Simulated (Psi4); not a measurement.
Psi4 1.11, B3LYP/def2-svp: Cr(O)(NH)(NMe2)2 (C[N](C)[Cr](=[NH])(=[O])[N](C)C), 22 atoms. The geometry is a generated start, not checked to be a minimum at this level.

| Quantity | Result |
|---|---|
| task | gradient |
| method | b3lyp |
| basis | def2-svp |
| memory | 7 GB |
| scf_type | df (default) |
| guess | auto, which took SAD (default) |
| diis_max_vecs | 10 (default) |
| scf_initial_accelerator | adiis (default) |
| e_convergence | 1e-08 (default) |
| d_convergence | 1e-08 (default) |
| basis functions (reference run) | 208 |
| grid points (reference run) | 3921368 |

```xyz
22

Cr     0.9542    -0.6787    -0.0403
O      2.3945    -0.2496     0.3690
N      0.6532    -2.1873    -0.6047
H      0.7961    -3.1416    -0.9193
N      0.3642     0.5019    -1.3124
C     -0.7504     0.2800    -2.2011
C      1.0495     1.7286    -1.6496
H     -1.4701     1.1078    -2.1278
H     -0.4129     0.2184    -3.2461
H     -1.2571    -0.6477    -1.9384
H      1.4227     1.6944    -2.6827
H      0.3706     2.5891    -1.5643
H      1.8928     1.8762    -0.9779
N     -0.1935    -0.4551     1.3674
C     -1.2623    -1.3253     1.7959
C     -0.0114     0.6234     2.3111
H     -1.0418    -1.7547     2.7836
H     -2.2070    -0.7687     1.8730
H     -1.3889    -2.1365     1.0795
H     -0.8981     1.2727     2.3269
H      0.1398     0.2325     3.3274
H      0.8558     1.2201     2.0309
```
Charge 0, spin multiplicity 1.

Differences are taken against the run with dft_radial_points = 200, dft_spherical_points = 974, dft_pruning_scheme = none (default); no run here is proven converged. One run each, on a shared machine, so no times are given.

Settings tried, all else as in the reference:
- dft_radial_points = 99, dft_spherical_points = 590
- dft_radial_points = 25, dft_spherical_points = 50
- dft_radial_points = 75 (default), dft_spherical_points = 434
- dft_radial_points = 99, dft_spherical_points = 590, dft_pruning_scheme = robust
- dft_radial_points = 99, dft_spherical_points = 590, dft_pruning_scheme = treutler
- dft_radial_points = 75 (default), dft_spherical_points = 302 (default), dft_pruning_scheme = robust
- dft_radial_points = 75 (default), dft_spherical_points = 302 (default)
- dft_radial_points = 150, dft_spherical_points = 770
- dft_radial_points = 35, dft_spherical_points = 110
- dft_radial_points = 75 (default), dft_spherical_points = 302 (default), dft_pruning_scheme = treutler
- dft_radial_points = 50, dft_spherical_points = 194

Which of these stay within 1.0 meV/atom in energy, 10 meV/Å in forces (largest component) of the reference run?

Within it: dft_radial_points = 150, dft_spherical_points = 770; dft_radial_points = 99, dft_spherical_points = 590; dft_radial_points = 99, dft_spherical_points = 590, dft_pruning_scheme = robust; dft_radial_points = 75 (default), dft_spherical_points = 434. At the edge (between 0.75 and 1.33 times the tolerance): dft_radial_points = 50, dft_spherical_points = 194. Outside: dft_radial_points = 75 (default), dft_spherical_points = 302 (default), dft_pruning_scheme = robust; dft_radial_points = 75 (default), dft_spherical_points = 302 (default); dft_radial_points = 35, dft_spherical_points = 110; dft_radial_points = 75 (default), dft_spherical_points = 302 (default), dft_pruning_scheme = treutler; dft_radial_points = 99, dft_spherical_points = 590, dft_pruning_scheme = treutler; dft_radial_points = 25, dft_spherical_points = 50.

```
setting                                                                                                grid points  energy against the reference  difference in forces (largest component)
-----------------------------------------------------------------------------------------------------  -----------  ----------------------------  ----------------------------------------
the reference                                                                                              3921368                             —                                         —
dft_radial_points = 150, dft_spherical_points = 770                                                        2341430          under 0.001 meV/atom                                 1.3 meV/Å
dft_radial_points = 99, dft_spherical_points = 590                                                         1188663          under 0.001 meV/atom                                 1.4 meV/Å
dft_radial_points = 99, dft_spherical_points = 590, dft_pruning_scheme = robust                             825223              −0.0020 meV/atom                                 1.7 meV/Å
dft_radial_points = 75 (default), dft_spherical_points = 434                                                666055               −0.020 meV/atom                                 3.8 meV/Å
dft_radial_points = 50, dft_spherical_points = 194                                                          201826                −0.13 meV/atom                                  13 meV/Å
dft_radial_points = 75 (default), dft_spherical_points = 302 (default), dft_pruning_scheme = robust         315413               −0.036 meV/atom                                  29 meV/Å
dft_radial_points = 75 (default), dft_spherical_points = 302 (default)                                      463843               −0.012 meV/atom                                  29 meV/Å
dft_radial_points = 35, dft_spherical_points = 110                                                           80417                  +28 meV/atom                                  66 meV/Å
dft_radial_points = 75 (default), dft_spherical_points = 302 (default), dft_pruning_scheme = treutler       251525                 −1.6 meV/atom                                 300 meV/Å
dft_radial_points = 99, dft_spherical_points = 590, dft_pruning_scheme = treutler                           609271                 −1.7 meV/atom                                 320 meV/Å
dft_radial_points = 25, dft_spherical_points = 50                                                            26208                  −44 meV/atom                                 610 meV/Å
```

Total energies are compared; such shifts often cancel in part in energy differences. The gradients leave out the derivatives of the grid weights. No test of the SCF solution's stability was run. The tolerance is a choice made for this comparison.
